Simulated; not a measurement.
A structure of TiS2 on TiS2 (TiS2 octahedral (1T); facing atoms over hollows or bridges) off equilibrium:

```yaml
crystal:
  lattice:
    - [3.37198, 0.00000, 0.00000]
    - [-1.68599, 2.92022, 0.00000]
    - [0.00000, 0.00000, 27.02000]
  atoms:
    - { symbol: S, position: [0.66667, 0.33333, 0.33309] }
    - { symbol: Ti, position: [0.00000, 0.00000, 0.38601] }
    - { symbol: S, position: [0.33333, 0.66667, 0.43893] }
    - { symbol: S, position: [0.66667, 0.66667, 0.56107] }
    - { symbol: Ti, position: [0.33333, 0.00000, 0.61399] }
    - { symbol: S, position: [0.00000, 0.33333, 0.66691] }
```

Computed with PBE+D3(BJ) (plane waves to 420 eV, PAW). Scalar-relativistic, without spin–orbit coupling; the runs are not spin-polarised. Its k-point mesh 15×15×1, Fermi–Dirac width 0.05 eV. A dipole correction is on.

Problem. What forces act on the atoms (eV/Å, in the order given)?

Solution. 
```json
[
 {"atom": "S1", "Fx": "-0.004", "Fy": "0.001", "Fz": "-0.004"},
 {"atom": "Ti2", "Fx": "-0.001", "Fy": "-0.002", "Fz": "0.074"},
 {"atom": "S3", "Fx": "-0.018", "Fy": "0.001", "Fz": "0.018"},
 {"atom": "S4", "Fx": "0.018", "Fy": "0.001", "Fz": "-0.018"},
 {"atom": "Ti5", "Fx": "0.001", "Fy": "-0.002", "Fz": "-0.074"},
 {"atom": "S6", "Fx": "0.004", "Fy": "0.001", "Fz": "0.004"}
]
```
